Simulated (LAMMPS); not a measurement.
Symmetric tilt boundaries about [001] in SiC (zinc blende) at 0 K, each the lowest of many starting structures.

Model: classical force field (static), pair style gw, file SiC.gw, run in LAMMPS.

```tsv
rotation (°)	energy	Σ	excess volume	plane
18.9	1.61 J/m²	37	0.01 Å	(610)
53.1	1.62 J/m²	5	0.25 Å	(210)
67.4	2.09 J/m²	13	0.07 Å	(320)
73.7	2.26 J/m²	25	0.07 Å	(430)
```

Caution (rows 18.9; 67.4; 73.7): the lowest energy was reached by under three starts, so a lower structure may have been missed.

Caution: in zinc blende a boundary also has a polarity, which the axes of the two grains fix.
